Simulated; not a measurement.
An input for (MgS)6/(CdS)6 zinc blende (001) superlattice on Ge (MgS and CdS held in this type, which need not be the stable form):

Input:
```yaml
crystal:
  lattice:
    - [4.077650198, 0.0, 0.0]
    - [0.0, 4.077650198, 0.0]
    - [0.0, 0.0, 35.114907543]
  atoms:
    - { symbol: Mg, position: [0.0, 0.0, 0.0] }
    - { symbol: S, position: [0.5, 0.0, 0.0402166] }
    - { symbol: Mg, position: [0.5, 0.5, 0.0804333] }
    - { symbol: S, position: [0.0, 0.5, 0.1206499] }
    - { symbol: Mg, position: [0.0, 0.0, 0.1608666] }
    - { symbol: S, position: [0.5, 0.0, 0.2010832] }
    - { symbol: Mg, position: [0.5, 0.5, 0.2412999] }
    - { symbol: S, position: [0.0, 0.5, 0.2815165] }
    - { symbol: Mg, position: [0.0, 0.0, 0.3217332] }
    - { symbol: S, position: [0.5, 0.0, 0.3619498] }
    - { symbol: Mg, position: [0.5, 0.5, 0.4021665] }
    - { symbol: S, position: [0.0, 0.5, 0.4423831] }
    - { symbol: Cd, position: [0.0, 0.0, 0.4854998] }
    - { symbol: S, position: [0.5, 0.0, 0.5286165] }
    - { symbol: Cd, position: [0.5, 0.5, 0.5717332] }
    - { symbol: S, position: [0.0, 0.5, 0.6148499] }
    - { symbol: Cd, position: [0.0, 0.0, 0.6579666] }
    - { symbol: S, position: [0.5, 0.0, 0.7010832] }
    - { symbol: Cd, position: [0.5, 0.5, 0.7441999] }
    - { symbol: S, position: [0.0, 0.5, 0.7873166] }
    - { symbol: Cd, position: [0.0, 0.0, 0.8304333] }
    - { symbol: S, position: [0.5, 0.0, 0.87355] }
    - { symbol: Cd, position: [0.5, 0.5, 0.9166667] }
    - { symbol: S, position: [0.0, 0.5, 0.9597834] }
basis:
  ecutwfc: 420
  ecutrho_ratio: 4
  xc_grid: 2
kpoints:
  mp_grid: { grid: [6, 6, 1] }
hamiltonian:
  xc: pbe
  dispersion: none
  pseudopotentials: { kind: paw }
scf:
  n_extra_bands: 19
  occupations: { method: fermi_dirac, width: 0.01 }
output:
  forces: true
  stress: true
  eigenstates:
    kpoints:
      - [0, 0, 0]
      - [0, 0, 0.5]
      - [0.5, 0.5, 0]
      - [0.5, 0, 0]
      - [0, 0.5, 0]
    e_range: [-4.0, 6.0]
    localisation: true
relax:
  f_tol: 0.02
  max_steps: 60
  cell: { fix: [a, b, angles], stress_tol: 0.08 }
```

The numbers are results of PBE (plane waves to 420 eV, PAW), not measurements. No spin–orbit coupling. Its k-point mesh 6×6×1, Fermi–Dirac width 0.01 eV.

### Question
Write the closing report of this run, without the band table and long remarks, to eight decimals at most.

### Answer
```
SCF converged after 4 iterations
Free energy (F): -71919.211245 eV
Harris-Foulkes:  -71919.211245 eV  (|F-HF|=5.97e-10)
Internal energy: -71919.211245 eV  (E = F + TS)
E sigma→0 (E₀):  -71919.211245 eV
Fermi energy:    5.844880 eV
--- Per-component energies (eV) ---
  E_band       = -5400.757463
  E_kinetic    = 4768.737927
  E_local      = -54898.649226  (includes V_loc(G=0)·N_el)
  E_nonlocal   = 1114.413781
  E_hartree    = 24846.396434
  E_xc         = -2402.633870
  E_vxc        = -2606.788348  (∫ρ·V_xc dr)
  E_paw        = -33460.123478  (= ΣΔE_a)
  E_vpaw       = -3471.264613  (= ΣTr[D̂ρ^β])
  E_aug_tail   = 0.000084  (compensation charges beyond the density's cutoff)
  E_ewald      = -11887.352897
  E_smearing   = 0.000000  (= −TS)
  E_closure    = 0.000000  (closes the sum)
  Σ components = -71919.211245   (vs F -71919.211245, Δ=0.00e0)
--- Forces (eV/Å), atoms counted from 1 ---
  atom   1  Mg    0.00000000     0.00000000     0.00189397
  atom   2  S      0.00000000     0.00000000     0.00030826
  atom   3  Mg    0.00000000     0.00000000    -0.00037268
  atom   4  S      0.00000000     0.00000000     0.00022690
  atom   5  Mg    0.00000000     0.00000000     0.00005496
  atom   6  S      0.00000000     0.00000000     0.00000000
  atom   7  Mg    0.00000000     0.00000000    -0.00005496
  atom   8  S      0.00000000     0.00000000    -0.00022690
  atom   9  Mg    0.00000000     0.00000000     0.00037268
  atom  10  S      0.00000000     0.00000000    -0.00030826
  atom  11  Mg    0.00000000     0.00000000    -0.00189397
  atom  12  S      0.00000000     0.00000000    -0.00031708
  atom  13  Cd    0.00000000     0.00000000    -0.00053900
  atom  14  S      0.00000000     0.00000000     0.00087598
  atom  15  Cd    0.00000000     0.00000000     0.00064522
  atom  16  S      0.00000000     0.00000000     0.00053985
  atom  17  Cd    0.00000000     0.00000000     0.00006723
  atom  18  S      0.00000000     0.00000000     0.00000000
  atom  19  Cd    0.00000000     0.00000000    -0.00006723
  atom  20  S      0.00000000     0.00000000    -0.00053985
  atom  21  Cd    0.00000000     0.00000000    -0.00064522
  atom  22  S      0.00000000     0.00000000    -0.00087598
  atom  23  Cd    0.00000000     0.00000000     0.00053900
  atom  24  S      0.00000000     0.00000000     0.00031708
  max |Σ_I F_I| component: 1.39e-17 eV/Å
--- Stress (GPa, compression-positive) ---
        0.449182       0.000000      0.000000
        0.000000       0.449182       0.000000
       0.000000       0.000000      -0.016600
  P = ⅓ Tr σ = 0.2939 GPa (2.939 kbar)
--- Relaxed structure (3 steps of the walk, 3 accepted, 1 SCFs on fresh bases) ---
  F+E_penalty+E_count = -71919.21124491 eV   max|allowed force component| = 1.894e-3 eV/Å   (the final SCF, on the basis selected at the relaxed cell)
  cell:  # Å, volume = 585.7536 Å³
    - [4.07765020, 0.0, 0.0]
    - [0.0, 4.07765020, 0.0]
    - [0.0, 0.0, 35.22857254]
  atoms:
    - { symbol: Mg, position: [0.0, 0.0, 0.00230484] }
    - { symbol: S, position: [0.5, 0.0, 0.04206965] }
    - { symbol: Mg, position: [0.5, 0.5, 0.08182941] }
    - { symbol: S, position: [0.0, 0.5, 0.12158002] }
    - { symbol: Mg, position: [0.0, 0.0, 0.16133074] }
    - { symbol: S, position: [0.5, 0.0, 0.20108324] }
    - { symbol: Mg, position: [0.5, 0.5, 0.24083574] }
    - { symbol: S, position: [0.0, 0.5, 0.28058646] }
    - { symbol: Mg, position: [0.0, 0.0, 0.32033706] }
    - { symbol: S, position: [0.5, 0.0, 0.36009683] }
    - { symbol: Mg, position: [0.5, 0.5, 0.39986164] }
    - { symbol: S, position: [0.0, 0.5, 0.43924561] }
    - { symbol: Cd, position: [0.0, 0.0, 0.48300485] }
    - { symbol: S, position: [0.5, 0.0, 0.52661600] }
    - { symbol: Cd, position: [0.5, 0.5, 0.57022256] }
    - { symbol: S, position: [0.0, 0.5, 0.61383874] }
    - { symbol: Cd, position: [0.0, 0.0, 0.65746217] }
    - { symbol: S, position: [0.5, 0.0, 0.70108324] }
    - { symbol: Cd, position: [0.5, 0.5, 0.74470430] }
    - { symbol: S, position: [0.0, 0.5, 0.78832774] }
    - { symbol: Cd, position: [0.0, 0.0, 0.83194392] }
    - { symbol: S, position: [0.5, 0.0, 0.87555047] }
    - { symbol: Cd, position: [0.5, 0.5, 0.91916162] }
    - { symbol: S, position: [0.0, 0.5, 0.96292087] }
```

Cost: roughly 5 core-minutes.
